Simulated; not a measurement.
Band-edge transport in semiconductors and insulators: PbTe (Fm-3m) under several functionals (unnamed code without spin-orbit coupling). The PBE cell:

```
PbTe
1.0
    0.00000     3.28499     3.28499
    3.28499     0.00000     3.28499
    3.28499     3.28499     0.00000
Te Pb
1 1
Direct
  0.00000   0.00000   0.00000
  0.50000   0.50000   0.50000
```

```csv
Functional,cell relaxed with,volume (Å³/atom),band gap,electron conductivity mass,hole conductivity mass,"Seebeck coefficient, n-type 1e19 cm⁻³"
PBE,PBE,35.45,0.84 eV,0.169 mₑ,0.176 mₑ,-204 μV/K
PBEsol,PBEsol,33.44,0.65 eV,0.155 mₑ,0.134 mₑ,-195 μV/K
HSE06,PBEsol,33.44,1.10 eV,0.172 mₑ,0.129 mₑ,-207 μV/K
```

For the band gap, PBE gives 0.84 eV and HSE06 1.10 eV: PBE lies 24 % below. The two cells differ, though (PBE's is the larger), and the gap of PbTe changes with volume, so this isn't the effect of the functional alone.

Masses are for dilute carriers at 300 K, harmonic means over directions unless an axis is named. Seebeck coefficients are for the stated density at 300 K, with one relaxation time for all states and whether or not that doping can be reached. Spin-orbit coupling is left out; without it the gap and masses of crystals with these elements can be far off.
